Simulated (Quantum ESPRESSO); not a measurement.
Density of states of In2As2Ca (P6_3/mmc, 10 atoms in the cell).

```xyz
10
Lattice="4.1482 0.0000 0.0000 -2.0741 3.5924 0.0000 0.0000 0.0000 17.7260" Properties=species:S:1:pos:R:3 pbc="T T T"
In     0.0000     2.3950     3.0485
In     2.0741     1.1975    11.9115
In     0.0000     2.3950     5.8145
In     2.0741     1.1975    14.6775
As     0.0000     2.3950    10.6998
As     2.0741     1.1975     1.8368
As     0.0000     2.3950    15.8892
As     2.0741     1.1975     7.0262
Ca     0.0000     0.0000     0.0000
Ca     0.0000     0.0000     8.8630
```

Method: PBEsol, GBRV 1.5 ultrasoft (PBESOL) pseudopotentials (plane waves; Quantum ESPRESSO).

SCF settings: ecutwfc = 40 Ry; ecutrho = 200 Ry; occupations = smearing; smearing = fermi-dirac; degauss = 0.0073499 Ry; potentials = {In: in_pbesol_v1.4.uspp.F.UPF, As: as_pbesol_v1.uspp.F.UPF, Ca: ca_pbesol_v1.uspp.F.UPF}; K_POINTS = automatic 4 4 1 1 1 1; conv_thr = 1e-10 Ry; mixing_beta = 0.3. Keys of the DOS step: nscf.calculation = nscf; nscf.verbosity = high; nscf.occupations = tetrahedra_opt; nscf.nbnd = 57; nscf.startingwfc = random; nscf.diago_thr_init = 1e-06; nscf.diagonalization = cg; nscf.K_POINTS = automatic 10 10 3 0 0 0; dos.x.fildos = dos.dat; dos.x.Emin = -15 eV; dos.x.Emax = 30 eV; dos.x.DeltaE = 0.1 eV.

The starting cell comes from a database of published, mostly measured structures (it also holds non-ambient and calculated ones), without a prior relaxation at this level.

Total DOS (both spins), as means of the tabulated values in each energy bin; the zero is the program's Fermi level or highest filled level, and the curve is cut to this window:

```
E (eV) | states/eV/cell
    -7.80 |  0.00
    -7.40 |  0.00
    -7.00 |  0.00
    -6.60 | ######### 3.50
    -6.20 | ########### 4.25
    -5.80 | ############ 4.63
    -5.40 | ##### 1.94
    -5.00 | ### 1.26
    -4.60 | ### 1.14
    -4.20 | ### 1.36
    -3.80 | ############### 5.93
    -3.40 | ############ 4.89
    -3.00 | ############### 5.87
    -2.60 | ################## 7.28
    -2.20 | ############################## 12.1
    -1.80 | ################## 7.23
    -1.40 | ############ 4.69
    -1.00 | ######## 3.34
    -0.60 | ## 0.66
    -0.20 | # 0.28
     0.20 |  0.02
     0.60 | ## 0.85
     1.00 | ############### 6.15
     1.40 | ############################ 11.3
     1.80 | ################ 6.54
```

The gap on the 10 × 10 × 3 mesh of the DOS step is 0.16 eV.
